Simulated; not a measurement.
The parent structure is BaTe in the rock salt structure (space group Fm-3m, No. 225; a = 7.0644 Å). Axes: x, y, z lie along the cube axes.

Structures relaxed with PBE, PAW, 420 eV (spin-orbit coupling left out).

Base:

Simulated powder pattern, Cu Kα1, λ = 1.54056 Å (kinematic, ideal powder, no thermal factors, no anomalous dispersion; the 10 strongest lines at most, above 2 %, up to 2θ = 90°):

| 2θ (°) | I/Imax (%) | hkl |
|---|---|---|
| 25.19 | 100 | (200) |
| 35.93 | 79 | (220) |
| 44.38 | 29 | (222) |
| 51.72 | 14 | (400) |
| 58.37 | 38 | (420) |
| 64.57 | 28 | (422) |
| 76.17 | 8.7 | (440) |
| 81.72 | 18 | (442) |
| 87.20 | 13 | (620) |

After one change:

Simulated powder pattern, Cu Kα1, λ = 1.54056 Å (kinematic, ideal powder, no thermal factors, no anomalous dispersion; the 10 strongest lines at most, above 2 %, up to 2θ = 90°):

```
2θ (°)  I/Imax (%)
------  ----------
25.15           51
25.32          100
35.99           79
36.11           39
44.52           43
58.36           19
58.61           19
58.69           19
64.86           28
81.93           15
```

### Question
What was done to the base?
A. biaxial strain −0.50 %, plane normal [001], relaxed out of plane
B. biaxial strain −2.00 %, plane normal [001], relaxed out of plane
C. biaxial strain +3.00 %, plane normal [001], relaxed out of plane
D. biaxial strain +2.50 %, plane normal [001], relaxed out of plane

### Answer
A, biaxial strain −0.50 %, plane normal [001], relaxed out of plane. Its volume per atom is 43.69 Å³ against 44.07 Å³, and its space group is I4/mmm (No. 139).

Whether these cells are dynamically stable was not tested.
